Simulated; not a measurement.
Reference: Li (R-3m), PBEsol, rigid bands (plane waves, PAW, scalar-relativistic); axes and stresses refer to this cell.

```
Li
1.0
    1.53789     0.88790     7.39955
   -1.53789     0.88790     7.39955
    0.00000    -1.77580     7.39955
Li
3
Cartesian
  0.00000   0.00000  17.26568
  0.00000   0.00000   4.93296
  0.00000   0.00000   0.00000
```

The density of states at the Fermi level per atom comes out as 0.50 states/eV. The resistivity times mean free path is 9.8 ×10⁻¹⁶ Ω·m² and the drude plasma energy is 6.5 eV.

### Question
Change: functional r2SCAN on the same cell. What happens to density of states at the Fermi level per atom, resistivity times mean free path, Drude plasma energy?

### Answer
density of states at the Fermi level per atom drops to 0.45 states/eV; resistivity times mean free path moves little, to 9.8 ×10⁻¹⁶ Ω·m²; Drude plasma energy rises to 6.8 eV, by 5 %.

Metals at this level; values at 300 K, both spins, means over directions. As a rough test of the mesh, resistivity times mean free path from every second k point differs by up to 3 % along a single axis. The product of resistivity and mean free path takes one path for all states. Spin-orbit coupling is left out unless a row names it. 

Li (R-3m) is not the form stable at room temperature and pressure; it is a metastable, high-pressure, high- or low-temperature or hypothetical form.
